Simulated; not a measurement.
**GaCuSe2: response to strain**

The parent structure is GaCuSe₂ in the chalcopyrite structure (space group I-42d, No. 122).

```
CELL_PARAMETERS angstrom
     -2.83601     2.83601     5.63158
      2.83601    -2.83601     5.63158
      2.83601     2.83601    -5.63158
ATOMIC_POSITIONS crystal
  Cu 0.75000 0.25000 0.50000
  Cu 0.00000 0.00000 0.00000
  Ga 0.25000 0.75000 0.50000
  Ga 0.50000 0.50000 0.00000
  Se 0.11877 0.12500 0.49377
  Se 0.63123 0.62500 0.50623
  Se 0.37500 0.88123 0.00623
  Se 0.87500 0.36877 0.99377
```

Cartesian axes are those of the cell as printed.

Strains are applied to the cell and any free atomic positions relax.

Levels (PAW, earlier PAW set): PBE (420 eV, scalar-relativistic without spin-orbit coupling); r2SCAN (500 eV, spin-orbit coupling left out).

The base cell above is that of PBE; each level relaxes its own structures.

Notes on the quantities. pressure: mean of the normal stresses, compression positive.

```
case                         pressure, PBE  pressure, r2SCAN
---------------------------  -------------  ----------------
isotropic strain −1.27 %           2.5 GPa        (withheld)
tensor shear ε_yz = +2.88 %        0.0 GPa        (withheld)
tensor shear ε_xy = +1.89 %        0.0 GPa           0.0 GPa
```

Q: What belongs in the blanks?

A: 
- isotropic strain −1.27 %, pressure, r2SCAN: 2.9 GPa
- tensor shear ε_yz = +2.88 %, pressure, r2SCAN: 0.0 GPa

The two levels differ by at most about 0.4 GPa. At both, only the isotropic compression gives a sizeable pressure; the two shears round to zero and can't be ranked.

Whether these cells are dynamically stable was not tested. The final runs are not spin-polarised.
